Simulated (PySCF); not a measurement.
PySCF 2.14.0, HF/def2-svp: Li(HMDS) ([Li][N]([Si](C)(C)C)[Si](C)(C)C), 28 atoms. The geometry is a generated start, not checked to be a minimum at this level.

- task = energy
- method = hf
- basis = def2-svp
- mf.init_guess = minao (default)
- mf.DIIS = CDIIS (default)
- mf.diis_space = 8 (default)
- mf.conv_tol = 1e-09 (default)
- basis functions (base settings) = 233

Machine: one whole node, Arm Neoverse V2, 96 cores on 1 socket, no SMT, 1 L3 cache group; 94 cores' worth of CPU time may be used.

Each time is the median wall time of two to five repeats, run one at a time on the otherwise empty machine; start-up is included. Processes are pinned to neighbouring cores unless said otherwise. The times hold for this build (PyPI wheel: OpenMP (GNU), a bundled serial OpenBLAS 0.3.3 under its C layer, NumPy's threaded OpenBLAS held to generic ARMv8 kernels, libcint, Libxc). Scratch files lie in a memory file system.

All on 32 threads, 1 BLAS thread. Base settings, kept where nothing else is said: two_electron_scheme = exact four-centre integrals, mol.max_memory = 4000 MB, mf.direct_scf_tol = 1e-13 (default) (aux, mf.with_df.grids_level_i, mf.with_df.grids_level_f not set). The candidates, on 32 cores each, agree within 1.0 meV/atom in energy:
A. mol.max_memory = 500 MB, mf.direct_scf_tol = 1e-11
B. mol.max_memory = 500 MB, mf.direct_scf_tol = 1e-15
C. two_electron_scheme = COSX exchange (sgx_fit, pjs) with fitted J, aux = chosen by PySCF (default), mf.with_df.grids_level_i = 1, mf.with_df.grids_level_f = 1
D. the base settings
E. two_electron_scheme = COSX exchange (sgx_fit, pjs=False) with fitted J, aux = chosen by PySCF (default), mf.with_df.grids_level_i = 2 (default), mf.with_df.grids_level_f = 2 (default)
F. two_electron_scheme = density fitting, aux = def2-universal-jkfit
G. two_electron_scheme = density fitting of J alone, exact K, aux = chosen by PySCF (default)

Task: Pick the fastest of these ways to run it.

Result: D (the base settings), 1.7 s. At the other end B takes 8.6× as long.

```json
[
 {"candidate": "D", "wall time": "1.7 s", "repeats": "2 runs within 1 %", "Fock builds (products with the orbital Hessian counted alike)": "12"},
 {"candidate": "G", "wall time": "2.3 s", "repeats": "3 runs within 2 %", "Fock builds (products with the orbital Hessian counted alike)": "12"},
 {"candidate": "F", "wall time": "2.6 s", "repeats": "2 runs within 1 %", "Fock builds (products with the orbital Hessian counted alike)": "12"},
 {"candidate": "C", "wall time": "7.1 s", "repeats": "2 runs within 1 %", "Fock builds (products with the orbital Hessian counted alike)": "12"},
 {"candidate": "A", "wall time": "11 s", "repeats": "3 runs within 1 %", "Fock builds (products with the orbital Hessian counted alike)": "12"},
 {"candidate": "E", "wall time": "14 s", "repeats": "2 runs within 1 %", "Fock builds (products with the orbital Hessian counted alike)": "12"},
 {"candidate": "B", "wall time": "14 s", "repeats": "3 runs within 1 %", "Fock builds (products with the orbital Hessian counted alike)": "12"}
]
```

From the slowest to the fastest: Without room for the integrals they are computed anew in 12 passes, 14 s in all. Launch, exit and the like take 0.44 s of the 1.7 s.
